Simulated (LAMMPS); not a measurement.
Melts of Au (fcc) with 50 % of Au sites Ni cooled to 300 K at several rates.

Level of theory: classical MD, pair style eam, the elements' _u3.eam files (universal-3 set of Foiles, Baskes and Daw) (LAMMPS).

```tsv
cooling rate (K/s)	energy above the crystal	state	density	coordination number of Au by Ni	rough cost
1e+12	-	glass	14.6 g/cm³ (one sample)	6.79 (counted to 3.54 Å)	30 core-minutes
1e+13	0.009 eV/atom	glass	14.6 g/cm³ (one sample)	6.65 (counted to 3.50 Å)	5 core-minutes
1e+14	0.012 eV/atom	glass	14.6 g/cm³ (one sample)	6.66 (counted to 3.54 Å)	6 core-minutes
```

The crystal is the fcc solid solution that was melted, not the stable state (Au and Ni tend to unmix when cold). Energies compare glass and crystal after relaxation to 0 K.

Costs are rough and include melting and analysis.
